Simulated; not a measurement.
InP (I-4m2), PBE with spin-orbit coupling, rigid bands run with an electronic-structure code: Condition of this run: uniaxial stress along [001] of 3 GPa (compression positive) (the target of the relaxation). band gap 0.50 eV, N_c = 3.96e17 cm⁻³ and N_v = 3.52e18 cm⁻³ at 300 K, conductivity masses along x (a = (0.00, 3.01, 2.76) Å; b = (3.01, 0.00, 2.76) Å; c = (3.01, 3.01, 0.00) Å) of 0.0747 mₑ (electrons) and 0.462 mₑ (holes). Take k_BT = 0.02585 eV.

Problem. What thermal injection velocity √(2k_BT/πm) limits a ballistic channel along the direction named?

Solution. 1.97e7 cm/s for electrons and 7.92e6 cm/s for holes, a ratio of √(m_h/m_e) = 2.49, for dilute carriers.

Problem. What built-in voltage has an abrupt junction with N_A = 1e16 and N_D = 1e17 cm⁻³, all dopants ionised?

Solution. V_bi = E_g/e − (k_BT/e) ln(N_c N_v/(N_A N_D)) = 0.50 − 0.02585 × 7.24 = 0.31 V. It follows the computed gap one for one.

Problem. Find the intrinsic carrier density and the intrinsic Fermi level.

Solution. n_i = √(N_c N_v) exp(−E_g/2k_BT) = 1.18e18 × exp(−9.67) = 7.5e13 cm⁻³. The level lies (k_BT/2) ln(N_v/N_c) = 28 meV from mid-gap (positive towards the conduction band). Each 0.1 eV added to the gap lowers n_i by a factor of 6.9.

Rigid, parabolic bands with the computed gap; masses take one relaxation time for all states. Geometry: cell and atoms relaxed with PBEsol.
